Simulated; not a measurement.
Run on W₂C (P-3m1, 3 atoms in the cell): relaxation of cell and atoms.

Method: PBE (plane waves, PAW).

```xyz
3
Lattice="3.0983 0.0000 0.0000 -1.5491 2.6832 0.0000 0.0000 0.0000 4.7215" Properties=species:S:1:pos:R:3 pbc="T T T"
W      0.0000     1.7888     3.5238
W      1.5491     0.8944     1.1977
C      0.0000     0.0000     0.0000
```

Reference input (self-consistent single point, DFT, PBE, plane waves, default PAW files): kpoints.mp_grid.grid = 12 12 7; hamiltonian.xc = pbe; hamiltonian.pseudopotentials = {kind: paw} (the program's default PAW files); scf.occupations.method = fermi_dirac; scf.occupations.width = 0.1 eV. This run's input differs from it in these lines:

```diff
@@ -17,2 +17,4 @@
   occupations: { method: fermi_dirac, width: 0.1 eV }
+relax:
+  cell: {}
 output:
```

Log, with long lists cut:

```
   [... SCF lines of the steps left out ...]
relax step   1: F+E_penalty+E_count = -21020.44972372 eV  Δ(F+E_penalty+E_count) = +0.000e0 eV  max|allowed force component| = 2.887e-1 eV/Å  Δτ_max = 0.0000 Å  P = -10.297 GPa  Ω = 39.251 Å³  (6 SCF iters, dr2 threshold 1.00e-7 eV, accepted)
relax step   2: F+E_penalty+E_count = -21020.24982981 eV  Δ(F+E_penalty+E_count) = +1.999e-1 eV  max|allowed force component| = 1.568e0 eV/Å  Δτ_max = 0.0572 Å  P = +21.977 GPa  Ω = 35.601 Å³  energy of the carried Pulay correction = +4.733e-3 eV  [...]
   [... lines left out ...]
relax step   7: F+E_penalty+E_count = -21020.49197387 eV  Δ(F+E_penalty+E_count) = -5.984e-6 eV  max|allowed force component| = 4.588e-4 eV/Å  Δτ_max = 0.0002 Å  P = -0.003 GPa  Ω = 37.976 Å³  energy of the carried Pulay correction = +3.366e-6 eV  [...]
relax step   8: F+E_penalty+E_count = -21020.49197083 eV  Δ(F+E_penalty+E_count) = +3.037e-6 eV  max|allowed force component| = 4.595e-4 eV/Å  Δτ_max = 0.0000 Å  P = -0.003 GPa  Ω = 37.976 Å³  stress off target by 3.66e-3 GPa  SCF on the basis [...]
basis re-selected at this cell: Δ(F+E_penalty+E_count) = +3.037e-6 eV, ΔP = -0.000 GPa vs the last step
the relaxation is at rest under the 12 symmetry operations that the run kept from its start: a minimum is not shown …
Stability not checked: this state was not tested for a lower state beside it, because too few of the mixer's solves of this state at the end of the SCF gave a …
Free energy (F): -21020.491971 eV
Internal energy: -21020.443319 eV  (E = F + TS)
   [... lines left out ...]
Fermi energy:    21.485928 eV
  cell:  # Å, volume = 37.9759 Å³
   [... lines left out ...]
    - [-1.5308606102767066, 2.651528356305154, -2.3744009953769753e-33]
    - [-1.7837838511785608e-34, -4.281081242828546e-33, 4.677843574509223]
  atoms:
    - { symbol: W, position: [0.3333333333333333, 0.6666666666666666, 0.746330268168861] }
    - { symbol: W, position: [0.6666666666666666, 0.3333333333333333, 0.25366973183113894] }
    - { symbol: C, position: [6.987939982694062e-36, 3.9876290219397577e-35, 4.118046071574423e-84] }
```

The run converged.  The full log also holds: “iter 5 did not close the SCF: its close was put off for the readings that it lacked (scf_convergence_deferred on its scf_iter line)”. The full log also holds: “iter 4 did not close the SCF: its close was put off for the readings that it lacked (scf_convergence_deferred on its scf_iter line)”.

Summary of the result:
```
Quantity                                                                                              Result
-----------------------------------------------  -----------------------------------------------------------
Free energy E − TS (on the zero of these files)                                               -21020.4920 eV
Fermi level (on the code's own zero)                                                                21.49 eV
Pressure                                                                                            0.00 GPa
Final cell                                       a = b = 3.0617 Å, c = 4.6778 Å, α = β = 90.00°, γ = 120.00°
Final volume per atom                                                                               12.66 Å³
Relaxation steps                                                                                           8
```

The starting cell comes from a database of computed structures (which also holds hypothetical and non-ambient phases and stackings), without a prior relaxation at this level. Its lattice was rescaled by a random factor within 2.5 % of one. Spin polarisation is off. The relaxation keeps the symmetry of its start, so its end need not be a minimum. The program's pressure includes its estimate of the finite-basis (Pulay) stress.

Cost on one core of a shared machine: roughly 60 s.

Keys are those of the program.
